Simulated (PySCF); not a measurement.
PySCF 2.14.0, PBE0/def2-svp: cluster of 5 water molecules, 15 atoms. The geometry is a generated start, not checked to be a minimum at this level.

| Quantity | Value |
|---|---|
| task | energy |
| method | pbe0 |
| basis | def2-svp |
| two-electron scheme | exact four-centre integrals |
| mol.max_memory | 4000 MB |
| mf.init_guess | minao (default) |
| mf.DIIS | CDIIS (default) |
| mf.diis_space | 8 (default) |
| mf.conv_tol | 1e-09 (default) |
| mf.grids.level | 3 (default) |
| basis functions | 120 |
| grid points | 168496 |

Hardware: Arm Neoverse V2, 96 cores on 1 socket, no SMT, 1 L3 cache group.

Each time is the median wall time of two to five repeats, run one at a time on the otherwise empty machine; start-up is included. Unless noted, each process is bound to its own block of adjacent cores. Build: PyPI wheel: OpenMP (GNU), a bundled serial OpenBLAS 0.3.3 under its C layer, NumPy's threaded OpenBLAS held to generic ARMv8 kernels, libcint, Libxc. Other compilers and libraries give other times. Scratch files lie in a memory file system.

Started as
```bash
OMP_NUM_THREADS=32 OPENBLAS_NUM_THREADS=1 python -u run.py
```
(32 threads, 1 BLAS thread, two_electron_scheme = exact four-centre integrals, mf.with_df.grids_level_i = not set, mf.with_df.grids_level_f = not set) it takes 1.5 s and 11 Fock builds (products with the orbital Hessian counted alike).

Problem. Estimate the wall time with two_electron_scheme = COSX exchange (sgx_fit, pjs) with fitted J, mf.with_df.grids_level_i = 1, mf.with_df.grids_level_f = 4.

Solution. About 5.1 s (3 runs within 1 %): 3.3× as long. Launch, exit and the like take 0.41 s of the 1.5 s. Change in the result: energy 0.25 meV/atom.
